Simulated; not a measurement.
Start from HfC in the rock salt structure (space group Fm-3m, No. 225; a = 4.651 Å; relaxed with 0.1 eV smearing). Axes: x, y, z lie along the cube axes.

All numbers come from PBE (PAW, no spin-orbit coupling).

Before the change:

| Property | Result |
|---|---|
| Pressure | 0.0 GPa |

Now apply this change: the cell is stretched by 3.00 % along z with no lateral relaxation, atoms relaxed at fixed cell.

Problem. What happens to the pressure and energy relative to the base?

Solution. The pressure (mean of the normal stresses, compression positive) goes from zero to -6.1 GPa; the energy grows by 16 meV/atom.

The cells carry an imposed strain or load. Stability against distortions was not tested. All final runs are without spin polarisation.
